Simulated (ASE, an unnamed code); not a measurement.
One thermal frame of CdF2 (fluorite type), cell Cd32F64, started from the crystal [in the CHGNet run: it stayed crystalline; mean temperature 298 K (target 300 K); density 5.81 g/cm³, volume +10 % from the start crystal's], 300 K, computed in the unnamed code (plane waves, PAW) at several levels on the same positions and k-sampling (Γ only); no spin polarisation or spin-orbit coupling.

The frame comes from MD with CHGNet (ASE). The base level is PBE (cutoff 420 eV), whose static pressure on this k-sampling is -0.3 GPa. On the run's last frame a denser k-mesh moved the forces by 0.004 eV/Å rms, the static pressure by -0.04 GPa and the free energy by -3 meV/atom, which is about how far such values are converged. That check is the base level's. Differences between levels on one k-sampling err less than the absolute values. Cutoffs of the other levels: 500 eV for r2SCAN, the files' default (420 eV for most) otherwise. Volume per atom 14.33 Å³.

| level | static pressure less the base's (GPa) | rms force change from the base (eV/Å) | gap at the supercell's Γ (eV) | cost |
|---|---|---|---|---|
| PBE | 0 | 0 | 2.54 | (base) |
| r2SCAN | (withheld) | (withheld) | (withheld) | roughly 2.7 core-minutes |
| PBEsol | (withheld) | (withheld) | (withheld) | very roughly 70 core-seconds |
| LDA | (withheld) | 0.09 | (withheld) | roughly 70 core-seconds |

### Question
Some entries are withheld; supply them.

### Answer

- r2SCAN, static pressure less the base's (GPa): -4.8
- r2SCAN, rms force change from the base (eV/Å): 0.03
- r2SCAN, gap at the supercell's Γ (eV): 3.18
- PBEsol, static pressure less the base's (GPa): -4.7
- PBEsol, rms force change from the base (eV/Å): 0.05
- PBEsol, gap at the supercell's Γ (eV): 2.39
- LDA, static pressure less the base's (GPa): -9.4
- LDA, gap at the supercell's Γ (eV): 2.27

The unnamed code is a quantum-chemistry and plane-wave program.
